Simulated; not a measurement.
## Pd: response to strain

Take Pd in the fcc (Cu type) structure (space group Fm-3m, No. 225; relaxed with 0.1 eV smearing) as the base.

```xyz
1
Lattice="0.0000 1.9727 1.9727 1.9727 0.0000 1.9727 1.9727 1.9727 0.0000" Properties=species:S:1:pos:R:3 pbc="T T T"
Pd     0.0000     0.0000     0.0000
```

Cartesian axes are those of the cell as printed.

Strains are applied to the cell and any free atomic positions relax.

Method: PBE (PAW, without spin-orbit coupling).

Candidates:
(a) uniaxial strain ε_zz = −2.50 %
(b) uniaxial strain ε_zz = +2.50 %
(c) uniaxial strain ε_zz = −0.50 %

Notes on the quantities. energy relative to the base: free energy F.

Order them by energy relative to the base, highest first.

(a) uniaxial strain ε_zz = −2.50 % (+6.4 meV/atom), (b) uniaxial strain ε_zz = +2.50 % (+5.7 meV/atom), (c) uniaxial strain ε_zz = −0.50 % (+0.2 meV/atom)

Whether these cells are dynamically stable was not tested. The final runs are not spin-polarised. Pd lies near a magnetic instability that expansion can trigger; it was not tested.
